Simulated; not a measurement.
Starting structure for Sc on the 1x1 (100) surface of rock-salt TaC (cut with top plane C + Ta), one in a 2x2 cell, started at the site 'bridge C-Ta (span 2.2 Å)'.

```yaml
crystal:
  lattice:
    - [6.32946, 0.00000, 0.00000]
    - [0.00000, 6.32946, 0.00000]
    - [0.00000, 0.00000, 26.00000]
  atoms:
    - { symbol: C, position: [0.00000, 0.00000, 0.36889] }
    - { symbol: C, position: [0.00000, 0.50000, 0.36889] }
    - { symbol: C, position: [0.50000, 0.00000, 0.36889] }
    - { symbol: C, position: [0.50000, 0.50000, 0.36889] }
    - { symbol: Ta, position: [0.25000, 0.25000, 0.37621] }
    - { symbol: Ta, position: [0.25000, 0.75000, 0.37621] }
    - { symbol: Ta, position: [0.75000, 0.25000, 0.37621] }
    - { symbol: Ta, position: [0.75000, 0.75000, 0.37621] }
    - { symbol: C, position: [0.25000, 0.25000, 0.45513] }
    - { symbol: C, position: [0.25000, 0.75000, 0.45513] }
    - { symbol: C, position: [0.75000, 0.25000, 0.45513] }
    - { symbol: C, position: [0.75000, 0.75000, 0.45513] }
    - { symbol: Ta, position: [0.00000, 0.00000, 0.45968] }
    - { symbol: Ta, position: [0.00000, 0.50000, 0.45968] }
    - { symbol: Ta, position: [0.50000, 0.00000, 0.45968] }
    - { symbol: Ta, position: [0.50000, 0.50000, 0.45968] }
    - { symbol: C, position: [0.00000, 0.00000, 0.54487] }
    - { symbol: C, position: [0.00000, 0.50000, 0.54487] }
    - { symbol: C, position: [0.50000, 0.00000, 0.54487] }
    - { symbol: C, position: [0.50000, 0.50000, 0.54487] }
    - { symbol: Ta, position: [0.25000, 0.25000, 0.54032] }
    - { symbol: Ta, position: [0.25000, 0.75000, 0.54032] }
    - { symbol: Ta, position: [0.75000, 0.25000, 0.54032] }
    - { symbol: Ta, position: [0.75000, 0.75000, 0.54032] }
    - { symbol: C, position: [0.25000, 0.25000, 0.63111] }
    - { symbol: C, position: [0.25000, 0.75000, 0.63111] }
    - { symbol: C, position: [0.75000, 0.25000, 0.63111] }
    - { symbol: C, position: [0.75000, 0.75000, 0.63111] }
    - { symbol: Ta, position: [0.00000, 0.00000, 0.62379] }
    - { symbol: Ta, position: [0.00000, 0.50000, 0.62379] }
    - { symbol: Ta, position: [0.50000, 0.00000, 0.62379] }
    - { symbol: Ta, position: [0.50000, 0.50000, 0.62379] }
    - { symbol: Sc, position: [0.12500, 0.12500, 0.75111] }
```

Level of theory: PBE (plane waves to 420 eV, PAW).

Set-up: 33 atoms, 6.8 Å thick at the start under the adsorbate (thin: gaps and levels are the slab's own); mesh 5x5x1; 0.1 eV smearing; dipole correction on; 16 atoms held, the rest relaxed; held to the start's symmetry, so lower structures may exist; no spin, no spin-orbit, no U, no dispersion correction. Held atoms (counted from 1): 1, 2, 3, 4, 5, 6, 7, 8, 9, 10, 11, 12, 13, 14, 15, 16.

### Question
Which atoms move most when this structure relaxes, how far, and what energy is gained?

### Answer
the energy falls by 2.04 eV. At the end it is bonded to C + 4 Ta. In PBE it is, or lies within 0.03 eV of, the lowest of the starts that converged. Moves over a fifth of the largest (Å, atoms counted from 1):

```csv
atom,Δx,Δy,Δz
Sc33,0.79,0.79,-1.07
```

Path of the relaxation:

```tsv
step	E − E_final (eV)	largest force component (eV/Å)
1	2.039	1.304
3	1.353	1.677
4	1.041	1.541
6	0.430	1.321
7	0.158	0.459
9	0.013	0.170
10	0.001	0.116
12	0.000	0.006
```
